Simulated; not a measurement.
Starting geometry of a relaxation of a model of amorphous Si30N42Be3, as a machine-learned potential (CHGNet) left it. It is a model cell: composition and starting density were chosen by hand, and all elements were melted together.

```yaml
crystal:
  lattice:
    - [9.37185, 0.00000, 0.00000]
    - [0.00000, 9.37185, 0.00000]
    - [0.00000, 0.00000, 9.37185]
  atoms:
    - { symbol: Si, position: [0.06567, 0.90669, 0.88287] }
    - { symbol: Si, position: [0.03812, 0.40291, 0.13709] }
    - { symbol: Si, position: [0.41766, 0.61763, 0.71932] }
    - { symbol: Si, position: [0.68862, 0.08833, 0.50090] }
    - { symbol: Si, position: [0.34860, 0.43720, 0.12167] }
    - { symbol: Si, position: [0.23386, 0.79169, 0.64315] }
    - { symbol: Si, position: [0.85658, 0.89951, 0.28100] }
    - { symbol: Si, position: [0.09619, 0.66759, 0.09893] }
    - { symbol: Si, position: [0.18874, 0.93078, 0.31746] }
    - { symbol: Si, position: [0.83917, 0.29520, 0.64267] }
    - { symbol: Si, position: [0.36437, 0.07218, 0.01120] }
    - { symbol: Si, position: [0.72872, 0.58536, 0.70005] }
    - { symbol: Si, position: [0.49497, 0.94857, 0.76099] }
    - { symbol: Si, position: [0.68707, 0.37602, 0.45039] }
    - { symbol: Si, position: [0.90231, 0.58758, 0.34533] }
    - { symbol: Si, position: [0.14494, 0.25610, 0.64294] }
    - { symbol: Si, position: [0.38195, 0.28648, 0.85835] }
    - { symbol: Si, position: [0.42769, 0.91593, 0.43257] }
    - { symbol: Si, position: [0.64519, 0.98083, 0.14533] }
    - { symbol: Si, position: [0.57766, 0.52214, 0.97134] }
    - { symbol: Si, position: [0.92966, 0.80125, 0.57040] }
    - { symbol: Si, position: [0.76150, 0.05944, 0.84854] }
    - { symbol: Si, position: [0.79442, 0.76653, 0.95859] }
    - { symbol: Si, position: [0.38903, 0.23887, 0.39842] }
    - { symbol: Si, position: [0.18781, 0.40715, 0.38940] }
    - { symbol: Si, position: [0.99355, 0.16691, 0.38817] }
    - { symbol: Si, position: [0.05434, 0.54058, 0.62700] }
    - { symbol: Si, position: [0.77809, 0.27438, 0.05043] }
    - { symbol: Si, position: [0.41152, 0.76259, 0.17191] }
    - { symbol: Si, position: [0.07761, 0.17128, 0.92279] }
    - { symbol: N, position: [0.90263, 0.64624, 0.66172] }
    - { symbol: N, position: [0.67800, 0.89381, 0.82934] }
    - { symbol: N, position: [0.06065, 0.12390, 0.55540] }
    - { symbol: N, position: [0.81842, 0.94079, 0.58036] }
    - { symbol: N, position: [0.45899, 0.46356, 0.82384] }
    - { symbol: N, position: [0.20255, 0.25711, 0.81403] }
    - { symbol: N, position: [0.96142, 0.28295, 0.01903] }
    - { symbol: N, position: [0.25578, 0.85656, 0.47620] }
    - { symbol: N, position: [0.34807, 0.39907, 0.29961] }
    - { symbol: N, position: [0.18090, 0.49924, 0.06656] }
    - { symbol: N, position: [0.46878, 0.93448, 0.09296] }
    - { symbol: N, position: [0.27120, 0.31495, 0.52771] }
    - { symbol: N, position: [0.21777, 0.78520, 0.18863] }
    - { symbol: N, position: [0.37786, 0.80303, 0.76422] }
    - { symbol: N, position: [0.45195, 0.59875, 0.08603] }
    - { symbol: N, position: [0.95379, 0.56460, 0.17264] }
    - { symbol: N, position: [0.37468, 0.26463, 0.04229] }
    - { symbol: N, position: [0.53860, 0.97092, 0.57574] }
    - { symbol: N, position: [0.07427, 0.29823, 0.28530] }
    - { symbol: N, position: [0.22935, 0.60720, 0.66517] }
    - { symbol: N, position: [0.33861, 0.06296, 0.34149] }
    - { symbol: N, position: [0.01665, 0.00548, 0.28907] }
    - { symbol: N, position: [0.82814, 0.23825, 0.45537] }
    - { symbol: N, position: [0.56599, 0.23981, 0.43934] }
    - { symbol: N, position: [0.71411, 0.42215, 0.63002] }
    - { symbol: N, position: [0.73224, 0.16395, 0.70567] }
    - { symbol: N, position: [0.99218, 0.76197, 0.96612] }
    - { symbol: N, position: [0.00134, 0.37289, 0.68180] }
    - { symbol: N, position: [0.49656, 0.77294, 0.33568] }
    - { symbol: N, position: [0.95159, 0.05077, 0.84572] }
    - { symbol: N, position: [0.76771, 0.84037, 0.12337] }
    - { symbol: N, position: [0.18019, 0.02360, 0.98282] }
    - { symbol: N, position: [0.71213, 0.61892, 0.88589] }
    - { symbol: N, position: [0.72530, 0.53498, 0.37074] }
    - { symbol: N, position: [0.91739, 0.76379, 0.38907] }
    - { symbol: N, position: [0.07546, 0.86445, 0.69637] }
    - { symbol: N, position: [0.71571, 0.10749, 0.02333] }
    - { symbol: N, position: [0.58435, 0.67203, 0.61516] }
    - { symbol: N, position: [0.44461, 0.10280, 0.84278] }
    - { symbol: N, position: [0.66160, 0.39745, 0.06067] }
    - { symbol: N, position: [0.05994, 0.53075, 0.44202] }
    - { symbol: N, position: [0.70858, 0.00606, 0.32016] }
    - { symbol: Be, position: [0.59881, 0.65763, 0.42602] }
    - { symbol: Be, position: [0.96571, 0.01991, 0.65544] }
    - { symbol: Be, position: [0.66974, 0.85140, 0.63816] }
```

Method: PBE, scalar-relativistic without spin-orbit coupling (plane waves to 420 eV, PAW). Sampling: the zone centre alone; Fermi-Dirac width 0.02 eV; no spin polarisation. The cell may change its volume and shape.

Bonds are counted up to Si-Si 2.60 Å, Si-N 2.14 Å, Si-Be 2.28 Å, N-N 1.70 Å, N-Be 2.00 Å, Be-Be 2.11 Å. Two cations that share two anions don't count as bonded, nor two that share one unless they lie closer than Si-Si 2.38 Å, Si-Be 2.21 Å, Be-Be 2.05 Å.

### Question
What does the relaxation do?

### Answer
The energy falls by 50 meV/atom in 23 steps, and the largest force component goes from 0.98 to 0.023 eV/Å. Self-consistency was reached. The volume changes by +0.6 %, to 828.5 Å³ (the energy change holds a step of up to some meV/atom where a fresh plane-wave basis is taken at the new cell). Stress components of up to 0.0 GPa stay. Mean coordination at one set of cut-offs (metal atoms count anions alone where O, N, F or Cl are present): Si 4.03 to 4.03, N 3.14 to 3.14, Be 3.67 to 3.67. A later run seeded with moments lost them.

### Question
Which 6 atoms move most, and how (Å, apart from the cell's own change and a common shift)?

### Answer

```json
[
 {"atom": "N56", "dx": "0.33", "dy": "0.47", "dz": "0.91"},
 {"atom": "Si23", "dx": "0.47", "dy": "-0.72", "dz": "0.58"},
 {"atom": "Si28", "dx": "-0.05", "dy": "-0.05", "dz": "-0.66"},
 {"atom": "N32", "dx": "-0.20", "dy": "0.13", "dz": "-0.28"},
 {"atom": "N57", "dx": "0.28", "dy": "-0.19", "dz": "0.02"},
 {"atom": "Si4", "dx": "-0.08", "dy": "-0.06", "dz": "-0.32"}
]
```
